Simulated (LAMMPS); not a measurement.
Size series of Si (diamond structure), shape sphere, heated in steps. The heating is very fast (trillions of kelvin per second), so superheating may raise the temperatures listed; the two largest sizes differ by only one step.

All values are model results, not measurements: classical MD, pair style tersoff/mod, file Si.tersoff.mod (LAMMPS). The energy above bulk is the 0 K value for the particle as cut from the diamond lattice, which need not be its most stable structure.

```
atoms           melting temperature  energy above bulk  surface mobile from
-----  ----------------------------  -----------------  -------------------
87                                -      0.673 eV/atom               1215 K
175    about 1390 K (steps of 51 K)      0.495 eV/atom               1366 K
705    about 1590 K (steps of 51 K)      0.321 eV/atom               1518 K
1683   about 1640 K (steps of 51 K)      0.262 eV/atom               1569 K
```

Caution (1 of the 4 rows): the potential energy of the 87-atom particle dips on heating as it rearranges and loses the diamond structure, so no melting point is read from it. Its surface becomes mobile only after that change.
